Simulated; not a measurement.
# What tensor shear ε_xy = +1.97 % does to AgI

Consider AgI in the zinc blende structure (space group F-43m, No. 216; a = 6.450 Å). Axes: x, y, z lie along the cube axes.

The change: a pure shear with ε_xy = ε_yx = 0.0197; the atoms relax in the strained cell.

All numbers come from PBEsol, no spin-orbit coupling. Settings: 9×9×9 k-points, 0.05 eV Fermi–Dirac smearing.

| quantity | base | changed | shift |
|---|---|---|---|
| volume per atom | 33.54 Å³ | 33.53 Å³ | -0.01 Å³ |
| space group | F-43m (No. 216) | Imm2 (No. 44) | – |
| shortest interatomic distance | 2.793 Å | 2.791 Å | -0.002 Å |
| energy relative to the base (free energy F) | 0 meV/atom | +1.6 meV/atom | +1.6 meV/atom |
| pressure (mean of the normal stresses, compression positive) | 0.0 kbar | -0.2 kbar | -0.2 kbar |
| band gap | 1.20 eV | 1.18 eV | -0.02 eV |
| gap character | direct at Γ | direct at Γ | – |
| valence-band top at Γ (three highest levels, from the VBM) | 0.00, 0.00, 0.00 eV | 0.00, -0.02, -0.04 eV | – |
| valley order (the lowest conduction-band minima on the path, energy above the VBM, named in the base's zone) | Γ 1.20 eV; L along ⟨111⟩ 2.64 eV | Γ 1.18 eV; L along [1-1-1] 2.53 eV | – |
| largest internal atomic displacement | – | 0.034 Å | – |
| stress (xx, yy, zz, yz, xz, xy; compression positive) | – | (-0.02, -0.02, -0.01, 0.00, 0.00, -0.39) GPa | – |

Final structure:

```
AgI
1.0
    0.06353     3.22493     3.22493
    3.22493     0.06353     3.22493
    3.28846     3.28846     0.00000
I Ag
1 1
Direct
  0.75534   0.75534   0.74466
  0.99466   0.99466   0.00534
```

With I present, leaving out spin-orbit coupling can change the band edges. No phonon test of stability was made. k-point labels follow each cell's own Brillouin zone.
